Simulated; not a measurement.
Base system: MoS₂ in the 2H-MoS2 type structure (space group P6_3/mmc, No. 194; a = 3.1090 Å, c = 11.7086 Å; layered, stacked along the Cartesian z axis). Axes: x lies along a and z along c of the hexagonal cell.

It is then changed as follows: biaxial strain +1.84 %, plane normal [001], relaxed out of plane (Cartesian); in-plane vectors clamped, the third vector and the atoms free.

Levels (PAW, earlier PAW set): PBEsol-D3(BJ) (420 eV, scalar-relativistic without spin-orbit coupling); PBEsol+SOC (420 eV, with spin-orbit coupling).

The geometry is relaxed with PBEsol-D3(BJ).

| Property | Value |
|---|---|
| PBEsol-D3(BJ) gap character | indirect, Γ → K–Γ (47 % along) |
| PBEsol-D3(BJ) smallest direct gap | 1.59 eV |
| PBEsol-D3(BJ) lowest conduction level above the VBM at special points | K 0.68 eV; H 0.68 eV; M 1.25 eV; L 1.29 eV |
| PBEsol-D3(BJ) valence-band top at Γ | 0.00, -0.90, -1.44 eV |

With PBEsol+SOC at the same geometry, the gap character stays indirect, Γ → K–Γ (47 % along); the smallest direct gap shrinks by 0.023 eV, from 1.59 eV to 1.56 eV; the lowest conduction level above the VBM at special points goes from K 0.68 eV; H 0.68 eV; M 1.25 eV; L 1.29 eV to K 0.67 eV; H 0.67 eV; M 1.25 eV; L 1.28 eV; the valence-band top at Γ (three highest Kramers pairs, from the VBM) remains 0.00, -0.90, -1.44 eV.

Single points use the geometry relaxed with PBEsol-D3(BJ). Differences between runs with and without spin-orbit coupling are approximate. Whether these cells are dynamically stable was not tested.
